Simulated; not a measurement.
**Step by step: formation energy of LiNbO2 (P6₃/mmc) from the elements**

Consider the formation energy of LiNbO2 (P6₃/mmc) from the elements. Reaction: Nb (bcc) + Li (bcc) + O2 (gas) → LiNbO2 (P6₃/mmc). A negative value means that the right-hand side lies lower. The value is per atom of the solid.

LiNbO2 (P6₃/mmc), 8 atoms in the cell; this is a cell whose start was taken from, or built on, an entry of a structure database, and that this text hasn't matched to a measured one; spin state with PBE: run without spin. Conventional cell: a = b = 2.9202 Å, c = 10.5309 Å, α = β = 90.00°, γ = 120.00°.

The program with PAW potentials; structures come from PBE relaxations, nuclei static, no net charge. The program runs with its PAW set soft_1. Other levels take these structures. The lattices are those relaxed with PBE, so at other levels the solids can be strained, which adds to the spread. A dispersion term (D3(BJ), or D4 for r2SCAN) was computed beside these levels and is taken off wherever the name lacks it. Space groups of crystals are read within 0.01 Å. The d electrons get no Hubbard U.

Total energies of the cells in eV, at zero smearing width. They compare only within one column; the weights balance every element.

```csv
cell,atoms,weight,r2SCAN,r2SCAN+D4
LiNbO2 (P6₃/mmc),8,+1,-11822.35602,-11822.92614
Nb (bcc),1,−2,-4563.65637,-4563.76453
Li (bcc),1,−2,-205.13303,-205.14016
O2 (gas),2,−2,-1131.97288,-1131.97467
```

r2SCAN: (-11822.35602) − 2 × (-4563.65637) − 2 × (-205.13303) − 2 × (-1131.97288) = -20.831 eV; dividing by 8 atoms gives -2.60 eV/atom.

r2SCAN+D4: (-11822.92614) − 2 × (-4563.76453) − 2 × (-205.14016) − 2 × (-1131.97467) = -21.167 eV; dividing by 8 atoms gives -2.65 eV/atom.

What follows from the r2SCAN value: A formula unit of LiNbO2 has 4 atoms, so it forms with -2.6039 × 4 = -10.416 eV, or -1005.0 kJ/mol at 96.485 kJ/mol per eV.
